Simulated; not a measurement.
Consider the following.

```xyz
3
Lattice="0.0256 2.9724 2.9724 2.9724 0.0256 2.9724 2.9980 2.9980 0.0000" Properties=species:S:1:pos:R:3 pbc="T T T"
Li     1.4990     1.4990     1.4775
Li     4.4970     4.4970     4.4673
Se     0.0000     0.0000     0.0000
```

No spin polarisation.

All numbers come from PBEsol (PAW, without spin-orbit coupling). k-mesh 10×10×10 (Γ-centred); smearing 0.05 eV (Fermi–Dirac).

### Question
Estimate the gap character.

### Answer
Indirect, Γ → X.

### Question
What is the computed pressure (mean of the normal stresses, compression positive)?

### Answer
0.01 GPa.

### Question
What smallest direct gap does the calculation give?

### Answer
3.32 eV.

The cells carry an imposed strain or load. No phonon test of stability was made. The cell was made from Li$_{2}$Se in the anti-fluorite structure (space group Fm-3m, No. 225) by this change: tensor shear ε_xy = +0.86 %.
